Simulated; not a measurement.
# Response to strain in Cs2NaBiF6

Start from Cs₂NaBiF₆ (space group Fm-3m, No. 225).

```
CELL_PARAMETERS angstrom
      0.00000     4.57603     4.57603
      4.57603     0.00000     4.57603
      4.57603     4.57603     0.00000
ATOMIC_POSITIONS crystal
  Cs 0.25000 0.25000 0.25000
  Cs 0.75000 0.75000 0.75000
  Na 0.50000 0.50000 0.50000
  Bi 0.00000 0.00000 0.00000
  F  0.24697 0.24697 0.75303
  F  0.75303 0.75303 0.24697
  F  0.75303 0.24697 0.24697
  F  0.24697 0.75303 0.75303
  F  0.24697 0.75303 0.24697
  F  0.75303 0.24697 0.75303
```

Cartesian axes are those of the cell as printed.

Strains are applied to the cell and any free atomic positions relax; under biaxial strain the out-of-plane vector relaxes too; under stress the whole cell relaxes.

Method: Kohn–Sham DFT with the PBEsol functional, run with PAW and 420 eV plane waves, scalar-relativistic without spin-orbit coupling, earlier PAW set.

Notes on the quantities. energy relative to the base: free energy F.

```json
[
 {"change": "base", "band gap": "4.97 eV", "gap character": "indirect, W → Γ–X (20 % along)", "energy relative to the base": "0 meV/atom", "shortest interatomic distance": "4.271 bohr"},
 {"change": "biaxial strain −1.05 %, plane normal [110], relaxed out of plane", "band gap": "4.90 eV", "gap character": "indirect, W → Γ", "energy relative to the base": "+0.8 meV/atom", "shortest interatomic distance": "4.257 bohr"},
 {"change": "biaxial strain +3.55 %, plane normal [111], relaxed out of plane", "band gap": "4.75 eV", "gap character": "indirect, H₂ → Γ", "energy relative to the base": "+8.2 meV/atom", "shortest interatomic distance": "4.291 bohr"},
 {"change": "isotropic strain +5.00 %", "band gap": "4.84 eV", "gap character": "indirect, W → a point along ⟨111⟩, about 0.4 Å⁻¹ from Γ", "energy relative to the base": "+36 meV/atom", "shortest interatomic distance": "4.325 bohr"},
 {"change": "uniaxial strain ε_xx = +4.33 %", "band gap": "4.91 eV", "gap character": "indirect, P → k = (0, 0.167, 0.167) in the run's primitive reciprocal basis", "energy relative to the base": "?", "shortest interatomic distance": "?"},
 {"change": "uniaxial strain ε_yy = +0.46 %", "band gap": "4.96 eV", "gap character": "indirect, P → Γ–M (20 % along)", "energy relative to the base": "+0.1 meV/atom", "shortest interatomic distance": "4.271 bohr"},
 {"change": "uniaxial stress, 2 GPa compression along x", "band gap": "4.92 eV", "gap character": "indirect, M → Γ–X (20 % along)", "energy relative to the base": "+3.5 meV/atom", "shortest interatomic distance": "4.154 bohr"},
 {"change": "tensor shear ε_xz = +0.94 %", "band gap": "4.91 eV", "gap character": "indirect, W → Σ₀–Γ (83 % along)", "energy relative to the base": "+0.3 meV/atom", "shortest interatomic distance": "4.271 bohr"},
 {"change": "uniaxial stress, 8 GPa compression along z", "band gap": "4.79 eV", "gap character": "indirect, M → Γ", "energy relative to the base": "+34 meV/atom", "shortest interatomic distance": "3.818 bohr"}
]
```

Question: What belongs in the blanks?

Answer: 
- uniaxial strain ε_xx = +4.33 %, energy relative to the base: +5.3 meV/atom
- uniaxial strain ε_xx = +4.33 %, shortest interatomic distance: 4.275 bohr

With Bi present, leaving out spin-orbit coupling can change the band edges. Beyond what the load breaks, stability against distortions was not tested. Labels are those of the standard path for the cell's own space group.
